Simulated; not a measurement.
Subject: the reaction energy. Reaction: Si (diamond) + 4 CuCl (zinc blende) → 4 Cu (fcc) + SiCl4 (gas). Negative: the products are lower in energy.

Cu (fcc, Fm-3m), 1 atom in the cell; spin state with PBE: run without spin, k-point mesh 28×28×28 on the run's own vectors. Conventional cell: a = 3.6298 Å, b = 3.6298 Å, c = 3.6298 Å, α = 90.00°, β = 90.00°, γ = 90.00°.

Si (diamond, Fd-3m), 2 atoms in the cell, k-point mesh 10×10×10 on the run's own vectors. Conventional cell: a = b = c = 5.4700 Å, α = β = γ = 90.00°.

CuCl (zinc blende, F-43m), 2 atoms in the cell; spin state with PBE: run without spin, k-point mesh 12×12×12 on the run's own vectors.
```cif
data_Cl4Cu4
_chemical_formula_sum 'Cu4 Cl4'
_space_group_name_H-M_alt 'F-43m'
_space_group_IT_number 216
_space_group_name_Hall 'F -4 2 3'
_cell_length_a 5.42407
_cell_length_b 5.42407
_cell_length_c 5.42407
_cell_angle_alpha 90.000
_cell_angle_beta 90.000
_cell_angle_gamma 90.000
loop_
_atom_site_label
_atom_site_type_symbol
_atom_site_symmetry_multiplicity
_atom_site_Wyckoff_symbol
_atom_site_fract_x
_atom_site_fract_y
_atom_site_fract_z
_atom_site_occupancy
Cu1 Cu 4 a 0.00000 0.00000 0.00000 1
Cl1 Cl 4 d 0.75000 0.75000 0.75000 1
```
(The calculation used a cell of 2 atoms; values per cell refer to that cell.)

An isolated SiCl4 molecule (singlet) in a box of 14 × 14 × 15 Å.

All numbers come from an electronic-structure code, plane waves with PAW, the program's default PAW set, cutoff 420 eV. The structures are at rest with PBE; other levels are single points on them. HSE06 runs on coarser k-point meshes, mended by the PBE difference between the two meshes. Some cells are metallic or hold partly filled levels, where a hybrid on a coarse mesh is less sure. Neutral cells; Fermi-Dirac smearing of at most 0.10 eV in the solids, energies taken to zero width. The lattices are those relaxed with PBE, so at other levels the solids can be strained, which adds to the spread. A dispersion term (D3(BJ), or D4 for r2SCAN) was computed beside these levels and is taken off wherever the name lacks it. Static lattices, no vibrational contributions. No structure search was made; lower ones may exist. The d electrons get no Hubbard U.

Task: What value does PBE give?

Result: -3.20 eV, for Si (diamond) + 4 CuCl (zinc blende) → 4 Cu (fcc) + SiCl4 (gas).

Task: How does the value move with the functional?

Result: 
```
Level  value (eV)  less PBE
-----  ----------  --------
HSE06       -1.54      1.66
```

The levels span 1.66 eV, from PBE (-3.20) to HSE06 (-1.54).
